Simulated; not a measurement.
**Migration barriers: interstitial N in 3C silicon carbide, charge state +1**

Defect migration in 3C silicon carbide: interstitial N, charge state +1. Calculation: PBE, PAW (plane waves to 420 eV).

Cell of 64 host sites held at the relaxed PBE lattice; a 2×2×2 k-point mesh shifted by half a step; Fermi-Dirac width 0.01 eV, spin-restricted; finite-size errors left in. Energies are static. The charge state is imposed; whether it is stable for some Fermi level was not computed. Sites that were not tried may lie lower. On the k-point mesh the defect's levels are only partly filled at one site or more. Spin polarisation would lower the saddles of the three further bands named below the table by about 0.14 eV, but leaves the start and saddle of the tabulated route unchanged. The tabulated barrier belongs to that route alone and need not be the lowest for migration.

Barriers: single points on a 3×3×3 k-point mesh shifted by half a step at the bands' geometries.

| Route | Start site over the lowest site run (eV) | Hop (Å) | Forward barrier (eV) | Backward barrier (eV) | Neighbours at the start | Neighbours at the saddle | Saddle order | Forward, on the band's own sampling (eV) |
|---|---|---|---|---|---|---|---|---|
| several atoms move together, N the farthest | 0.00 | 2.10 | 1.20 | 1.20 | C at 1.33; 2 Si at 1.76 Å | C at 1.46, C at 1.82; Si at 1.65, Si at 2.16 Å | not checked | 1.19 |

Paths come from climbing-image nudged elastic band runs.   A further band (several atoms move together, N the farthest (a rearrangement that moves the defect's centre by under 1 Å), 0.97 Å) gave 0.78 eV forward on its own sampling, 0.78 eV above the lowest site run, but at one of its points the charge lies in the host's bands or the defect's levels are part-filled, so it is not taken as a result. A further band (several atoms move together, N the farthest, 1.39 Å) gave 0.78 eV forward on its own sampling, 0.78 eV above the lowest site run, but at one of its points the charge lies in the host's bands or the defect's levels are part-filled, so it is not taken as a result. A further band (N moves alone to another site (a rearrangement that moves the defect's centre by under 1 Å), 0.89 Å) gave 0.16 eV forward on its own sampling, 0.78 eV above the lowest site run, but at one of its points the charge lies in the host's bands or the defect's levels are part-filled, so it is not taken as a result.
